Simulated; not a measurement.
Wurtzite ZnTe (metastable phase), relaxed (plane waves) with several semilocal functionals. Each gives its own volume and its own bulk modulus:

| level | V0 (Å³/atom) | bulk modulus B0 (GPa) | ln V0 | ln B0 |
|---|---|---|---|---|
| PBEsol-D3(BJ) | 26.881 | 55.22 | 3.2914 | 4.0113 |
| LDA | 26.928 | 55.07 | 3.2932 | 4.0086 |
| PBEsol | 27.904 | 49.98 | 3.3288 | 3.9116 |
| PBE-D4 | 28.194 | 48.98 | 3.3391 | 3.8914 |
| PBE | 29.511 | 42.93 | 3.3848 | 3.7596 |
| rVV10 | 29.708 | 43.98 | 3.3914 | 3.7837 |

Task: Fit a straight line to ln B0 against ln V0. What does it predict for PBE-D3(BJ), whose volume is 28.174 Å³/atom?

Result: With x = ln V0 and y = ln B0: means 3.33812 and 3.89437; Σ(Δx Δy) = -0.02295, Σ(Δx²) = 0.009306, so the slope is -2.47. At x = 3.3384 the line gives y = 3.89437 + (-2.47) × (3.3384 − 3.33812) = 3.8937, or 49.09 GPa. The run with PBE-D3(BJ) gives 48.81 GPa, -0.6 % from the line. The rows used scatter about it by up to 2.1 %, while the largest value lies 29 % above the smallest. For comparison, PBE's own equation of state has B′ = 4.6, the slope −d ln B/d ln V at a fixed functional; the two needn't agree, since functionals also differ at one volume.

The program's density-functional and Hartree–Fock values are scalar-relativistic unless marked +SOC, with PAW data made under PBE.

The program is a first-principles code.
